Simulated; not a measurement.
ZrSe2: response to strain

Consider ZrSe2 in the CdI2 type structure (space group P-3m1, No. 164; a = 3.660 Å, c = 5.841 Å; layered, stacked along the Cartesian z axis; relaxed with 0.1 eV smearing). Axes: x lies along a and z along c of the hexagonal cell.

Strains are applied to the cell and any free atomic positions relax; under biaxial strain the out-of-plane vector relaxes too.

The values are results of DFT with PBEsol-D3(BJ), PAW potentials and a 420 eV plane-wave cutoff, no SOC, not measurements.

| biaxial strain, plane normal [001], relaxed out of plane (%) | out-of-plane strain (%) |
|---|---|
| 0 | 0.00 |
| 0.5 | -0.20 |
| 1 | ? |
| 1.5 | -0.61 |
| 2 | -0.82 |
| 2.5 | -1.02 |
| 3 | -1.23 |

Q: Fit ε⊥ = −νε + γε² (strains in %) to the rows shown and predict the withheld row.

A: Least squares on the printed values gives ν = 0.40 (the biaxial Poisson response) and γ = -0.002 (largest residual 0.00 %); this predicts -0.41 %, and the run gives -0.41 %, in agreement.

At this level the unstrained crystal has no gap (its bands overlap by 0.39 eV), whereas real ZrSe2 is a semiconductor, so the response is that of a semimetallic state. Stability against distortions was not tested. All final runs are without spin polarisation.
